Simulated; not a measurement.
Start of a relaxation of zinc blende InP, (111) cell, strained to InAs (held in plane at the lattice of InAs):

```xyz
6
Lattice="4.3750 0.0000 0.0000 -2.1875 3.7889 0.0000 0.0000 0.0000 10.0375" Properties=species:S:1:pos:R:3 pbc="T T T"
In     0.0000     0.0000     0.0000
P      0.0000     0.0000     2.5094
In     0.0000     2.5259     3.3458
P      0.0000     2.5259     5.8552
In     2.1875     1.2630     6.6917
P      2.1875     1.2630     9.2010
```

Computed with PBE (plane waves to 420 eV, PAW). Scalar-relativistic, without spin–orbit coupling. Its k-point mesh 9×9×3, Fermi–Dirac width 0.01 eV.

Held fixed: cell quantities a, b, angles; free forces relaxed under 0.01 eV/Å.

**Question.** What does it relax into, and how much energy is released?

**Answer.** The energy falls by 0.054 eV, and the end has space group R3m, which the start had and the run cannot lower.

```xyz
6
Lattice="4.3750 0.0000 0.0000 -2.1875 3.7889 0.0000 0.0000 0.0000 10.1173" Properties=species:S:1:pos:R:3 pbc="T T T"
In     0.0000     0.0000    -0.0287
P      0.0000     0.0000     2.5580
In     0.0000     2.5259     3.3438
P      0.0000     2.5259     5.9304
In     2.1875     1.2630     6.7162
P      2.1875     1.2630     9.3029
```
